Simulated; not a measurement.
Consider Tl in the hcp (Mg type) structure (space group P6_3/mmc, No. 194; a = 3.4583 Å, c = 5.5234 Å).

Modification: the cell is scaled by 1.0093 in all directions; the atoms relax in the strained cell.

Levels (PAW): PBEsol (420 eV, no spin-orbit coupling); PBEsol+SOC (420 eV, noncollinear with spin-orbit coupling).

The geometry is relaxed with PBEsol.

- PBEsol pressure = -1.0 GPa

With PBEsol+SOC at the same geometry, the pressure falls by 0.5 GPa (-1.0 GPa → -1.5 GPa).

Single points use the geometry relaxed with PBEsol. Differences between runs with and without spin-orbit coupling are approximate. Whether these cells are dynamically stable was not tested.
